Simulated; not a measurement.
This concerns the reaction energy. Reaction: RuO2 (rutile) + Ti (hcp) → TiO2 (rutile) + Ru (hcp). Negative: the products are lower in energy.

TiO2 (rutile, P4₂/mnm), 6 atoms in the cell; spin state with PBE: run without spin, k-point mesh 12×8×8 on the run's own vectors.
```xyz
6
Lattice="0.0000 0.0000 2.9637 4.6436 0.0000 0.0000 0.0000 4.6436 0.0000" Properties=species:S:1:pos:R:3 pbc="T T T"
Ti     2.3218     2.3218     0.0000
Ti     0.0000     0.0000     1.4818
O      3.2267     3.2267     1.4818
O      1.4168     1.4168     1.4818
O      3.7386     0.9049     0.0000
O      0.9049     3.7386     0.0000
```

Ru (hcp, P6₃/mmc), 2 atoms in the cell; spin state with PBE: run without spin, k-point mesh 30×30×14 on the run's own vectors. Conventional cell: a = b = 2.722 Å, c = 4.294 Å, α = β = 90.00°, γ = 120.00°.

RuO2 (rutile, P4₂/mnm), 6 atoms in the cell; metallic (partly filled levels) with PBE; spin state with PBE: run without spin, k-point mesh 12×8×8 on the run's own vectors.
```xyz
6
Lattice="0.0000 0.0000 3.1195 4.5245 0.0000 0.0000 0.0000 4.5245 0.0000" Properties=species:S:1:pos:R:3 pbc="T T T"
Ru     2.2622     2.2622     1.5598
Ru     0.0000     0.0000     0.0000
O      3.6453     0.8791     1.5598
O      0.8791     3.6453     1.5598
O      1.3831     1.3831     0.0000
O      3.1414     3.1414     0.0000
```

Ti (hcp, P6₃/mmc), 2 atoms in the cell; spin state with PBE: run without spin, k-point mesh 24×24×14 on the run's own vectors. Conventional cell: a = 2.940 Å, b = 2.940 Å, c = 4.654 Å, α = 90.00°, β = 90.00°, γ = 120.00°.

Plane-wave PAW calculations with the program, its PAW set soft_1, cutoff 420 eV, 500 eV for r2SCAN. The structures are at rest with PBE; other levels are single points on them, but for the rows marked own geometry. Neutral cells; Fermi-Dirac smearing of at most 0.10 eV in the solids, energies taken to zero width. The lattices are those relaxed with PBE, so at other levels the solids can be strained. A dispersion term (D3(BJ), or D4 for r2SCAN) was computed beside these levels and is taken off wherever the name lacks it. Space groups of crystals are read within 0.01 Å. Nuclei at rest; no vibrational terms. No structure search was made; lower ones may exist. No Hubbard U is applied.

Task: What is the computed value (r2SCAN)?

Result: -6.41 eV, for RuO2 (rutile) + Ti (hcp) → TiO2 (rutile) + Ru (hcp).

Task: How does the value move with the level (functional and any dispersion term)?

Result: 
```json
[
 {"Functional": "PBE+D3(BJ)", "value (eV)": "-6.08", "less r2SCAN": "0.33"},
 {"Functional": "r2SCAN (own geometry)", "value (eV)": "-6.41", "less r2SCAN": "0.00"}
]
```

The levels shown span 0.33 eV, from r2SCAN (-6.41) to PBE+D3(BJ) (-6.08).
